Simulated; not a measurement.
**Input and output of a self-consistent single point for ZrMnF₆ (I4mm, 8 atoms in the cell) (unnamed code)**

Method of the run: PBEsol+U, default PAW files made with PBE (plane waves; the unnamed code).

Input as run:

Unnamed-code input:
```yaml
# ZrMnF6
crystal:
  lattice:
    - [0.000000, 4.126543, 4.126543]
    - [4.126543, 0.000000, 4.126543]
    - [4.126543, 4.126543, 0.000000]
  atoms:
    - { symbol: Zr, position: [0.506058, 0.506058, 0.493942] }
    - { symbol: Mn, position: [0.000000, 0.000000, 0.000000], spin: 4.0 }
    - { symbol: F, position: [0.745000, 0.255000, 0.255000] }
    - { symbol: F, position: [0.255000, 0.745000, 0.745000] }
    - { symbol: F, position: [0.255000, 0.745000, 0.255000] }
    - { symbol: F, position: [0.745000, 0.255000, 0.745000] }
    - { symbol: F, position: [0.255000, 0.255000, 0.745000] }
    - { symbol: F, position: [0.745000, 0.745000, 0.255000] }
basis:
  ecutwfc: 420.0
kpoints:
  mp_grid:
    grid: [4, 4, 4]
hamiltonian:
  xc: pbesol
  pseudopotentials:
    kind: paw
  hubbard:
    sites:
      - { species: Mn, l: d, u_eff: 3.9 }
    projectors: ortho-atomic
magnetization:
  spin_polarized: true
scf:
  occupations:
    method: fermi_dirac
    width: 0.05
output:
  forces: true
  eigenvalues: true
  stress: true
```

Log, with long lists cut:

```
WARN dft: RAYON_NUM_THREADS=1 ignored (pool sized by the plan → 1); use --threads N
Pseudopotentials: kind: paw
Pseudopotential: Zr, paw, valence charge 12
Pseudopotential: Mn, paw, valence charge 15
Pseudopotential: F, paw, valence charge 7
Crystal: 8 atoms, lattice volume = 140.536 Å³
Basis set: ecut = 420 eV, 2733 PW (Γ), exchange–correlation on 80×80×80 points (8 copies of the dense FFT grid, shifted against one another)
Bands: 45, of which v1, the nominal top of the filled ones, is band 35 counted from 1 (34 counted from 0)
Symmetry: 8 space group operations
Space group: I4mm (ITA 107), of the structure as read, at distance tolerance 5.2e-5 Å
Magnetic group: BNS 107.227 (UNI 887), of the structure as read, at distance tolerance 5.2e-5 Å
k-points: 13 of 64 (time reversal used)
PAW frozen core: Zr, regenerated for the run's functional, and the local potential with it
PAW frozen core: Mn, regenerated for the run's functional, and the local potential with it
PAW frozen core: F, regenerated for the run's functional, and the local potential with it
Initial density: superposition of atomic densities (chi_scale 0.1, normalization cell, long waves kept (reshape's long-wave potential 0.02 eV rms))
Starting moments: Σ|m| = 4 μB on 1 of 8 sites
Initial wavefunctions: pseudopotential atomic-orbital guess
Eigensolver: davidson
Functional: x = pbesol(κ = 0.804, μ = 0.12345679012345678), c = pbesol(β = 0.046)
SCF iter   1: F=—  HF=-12826.164361 eV  |F-HF|=—  |Δ(HF+E_count)|=         —  Δρ=3.28e-1 (↑1.29e-1 ↓3.28e-1)  dr2=3.10e2  dr2_m=1.51e1  M=1.483 μB ∫|m|=1.497 μB  β_m=0.30  ethr=3.10e-3  ⟨swp⟩=7.5  Hψ=4698  notcnv=0
all-band conjugate gradients solve this SCF's bands
preconditioner: auto → none
SCF iter   2: F=—  HF=-12809.184302 eV  |F-HF|=—  |Δ(HF+E_count)|=    1.70e1  Δρ=9.44e-2 (↑5.17e-2 ↓9.44e-2)  dr2=1.02e1  dr2_m=3.21e0  M=5.000 μB ∫|m|=5.000 μB  β_m=1.00  ethr=3.10e-3  ⟨swp⟩=4.2  Hψ=3363  notcnv=0  defer=58
preconditioner: auto → Resta (q_TF=auto, 2.423 Å⁻¹)
spin=Collinear: Resta preconditioning applied to the charge; magnetization (m = ρ↑ − ρ↓) channel mixes plain (no charge-response kernel on spin).
   [... lines left out ...]
SCF iter  10: F=—  HF=-12808.263710 eV  |F-HF|=—  |Δ(HF+E_count)|=   6.64e-4  Δρ=6.04e-5 (↑6.04e-5 ↓4.53e-5)  dr2=1.09e-5  dr2_m=1.04e-6  M=5.000 μB ∫|m|=5.006 μB  β_m=0.91  ethr=3.10e-7  ⟨swp⟩=2.0  Hψ=1651  notcnv=0  defer=94
SCF iter  11: F=—  HF=-12808.263738 eV  |F-HF|=—  |Δ(HF+E_count)|=   2.81e-5  Δρ=4.66e-5 (↑4.66e-5 ↓4.61e-5)  dr2=7.34e-6  dr2_m=4.34e-8  M=5.000 μB ∫|m|=5.006 μB  β_m=0.72  ethr=1.58e-8  ⟨swp⟩=2.0  Hψ=1807  notcnv=0  defer=94
SCF iter  12: F=—  HF=-12808.263737 eV  |F-HF|=—  |Δ(HF+E_count)|=   1.09e-6  Δρ=7.42e-6 (↑7.42e-6 ↓6.64e-6)  dr2=2.33e-7  dr2_m=1.71e-9  M=5.000 μB ∫|m|=5.006 μB  β_m=0.86  ethr=1.06e-8  ⟨swp⟩=2.1  Hψ=1692  notcnv=0  defer=94
SCF iter  13: F=-12808.263738 eV  HF=-12808.263738 eV  |F-HF|=7.60e-9  |Δ(HF+E_count)|=   7.31e-7  Δρ=1.87e-6 (↑1.87e-6 ↓9.83e-7)  dr2=7.65e-9  dr2_m=7.33e-10  M=5.000 μB ∫|m|=5.006 μB  ethr=1.45e-10  ⟨swp⟩=11.4  Hψ=5217  notcnv=0
SCF 1 converged in 13 iterations: F = -12808.263738 eV  dr2 = 7.65e-9
SCF converged after 13 iterations
Magnetization: 5.0000 μB (37.0000 up, 32.0000 down)
Absolute magnetization: 5.0058 μB (∫|ρ↑−ρ↓|, with the PAW one-centre terms)
Spin contamination: 0.0038 ħ² per cell (⟨S²⟩ above its minimum at these occupations)
Per-site moments (μB) at R_I (Å): [(0.015226700953027318, 0.8134536609424498), (4.234199172673198, 0.8681214836250001), (0.019218065217012983, 0.834332442955239), (0.019218065217012976, 0.834332442955239), (0.019218065217013, 0.834332442955239), [...]
Free energy (F): -12808.263738 eV
Harris-Foulkes:  -12808.263738 eV  (|F-HF|=7.60e-9)
Internal energy: -12808.263738 eV  (E = F + TS)
E sigma→0 (E₀):  -12808.263738 eV
Fermi energy:    4.048776 eV
--- Per-component energies (eV) ---
  E_band       = -957.509814
  E_kinetic    = 1864.261992
  E_local      = -8738.270407  (includes V_loc(G=0)·N_el)
  E_nonlocal   = 777.458644
  E_hartree    = 3434.788329
  E_xc         = -739.039036
  E_vxc        = -935.502092  (∫ρ·V_xc dr)
  E_hubbard    = 0.428516  (on-site DFT+U / exact-exchange correction)
  E_vhub       = -9.266127  (the Hubbard potential's part of the band-sum identity)
  E_paw        = -5340.205515  (= ΣΔE_a)
  E_vpaw       = -785.778725  (= ΣTr[D̂ρ^β])
  E_aug_tail   = 0.012273  (compensation charges beyond the density's cutoff)
  E_ewald      = -4068.288562
  E_core_change = 0.590027  (= ΣΔE_core)
  E_smearing   = -0.000000  (= −TS)
  E_closure    = -0.000000  (closes the sum)
  Σ components = -12808.263738   (vs F -12808.263738, Δ=0.00e0)
--- Forces (eV/Å), atoms counted from 1 ---
  atom   1  Zr    -0.00000000     0.00000000    -1.24219571
  atom   2  Mn    -0.00000000     0.00000000     0.29961308
  atom   3  F      0.39580861     0.00000000     0.02473002
  atom   4  F     -0.39580861     0.00000000     0.02473002
  atom   5  F      0.00000000     0.39580861     0.02473002
  atom   6  F      0.00000000    -0.39580861     0.02473002
  atom   7  F      0.00000000     0.00000000     0.72053256
  atom   8  F     -0.00000000     0.00000000     0.12315020
  max |Σ_I F_I| component: 2.02e-5 eV/Å
   [... lines left out ...]
       -0.795752       0.000000       0.000000
        0.000000      -0.795752       0.000000
        0.000000       0.000000      -0.387621
  P = ⅓ Tr σ = -0.6597 GPa (-6.597 kbar)
  The stress holds the Pulay correction. Without it, at fixed plane waves, as pw.x and ABINIT print it: P = -1.2264 GPa
--- Band table (eV; the first three rows and the last of 26) ---
  k-point 0 ↑: bands = ["-77.2680", "-46.4400", "-46.1599", "-46.1597", "-46.1597", "-25.0688", "-25.0180", "-25.0180", "-20.3541", "-20.1895", "-20.1604", "-19.3179", "-19.3179", "-19.2446", "-4.2115", "-4.1743", "-3.9349", "-2.9788", "-2.9788", [...]
  k-point 1 ↑: bands = ["-77.2680", "-46.4400", "-46.1599", "-46.1597", "-46.1597", "-25.0711", "-25.0214", "-25.0192", "-20.2857", "-20.1789", "-20.1537", "-19.3847", "-19.3259", "-19.2619", "-4.0089", "-3.9582", "-3.6842", "-2.8372", "-2.8001", [...]
  k-point 2 ↑: bands = ["-77.2680", "-46.4400", "-46.1599", "-46.1597", "-46.1596", "-25.0736", "-25.0247", "-25.0203", "-20.2191", "-20.1514", "-20.1470", "-19.4729", "-19.3339", "-19.2730", "-3.6635", "-3.5430", "-3.1842", "-3.0850", "-3.0521", [...]
  k-point 12 ↓: bands = ["-72.1763", "-46.4186", "-41.1592", "-41.1589", "-41.1589", "-25.0447", "-24.9927", "-24.9927", "-20.2748", "-20.1175", "-20.0645", "-19.2788", "-19.2788", "-19.2028", "-4.1261", "-3.3803", "-2.9791", "-2.5957", "-2.1174", [...]
Occupation matrices written to occupation_matrices
```

The run converged in 13 iterations.

The starting cell comes from a database of computed structures (which also holds hypothetical and non-ambient phases and stackings), without a prior relaxation at this level. Its lattice was rescaled by up to half a per cent. One atom was moved a little off its site on purpose. With one magnetic atom in the cell only a parallel order is possible. With U or open f shells several self-consistent states can exist. Forces in this geometry exceed 1 eV/Å. The unnamed code's pressure includes its estimate of the finite-basis (Pulay) stress. Without the estimate this run gives -1.23 GPa.

These are the values that this program gave, and no reference: magnets with a U can end in a higher state.
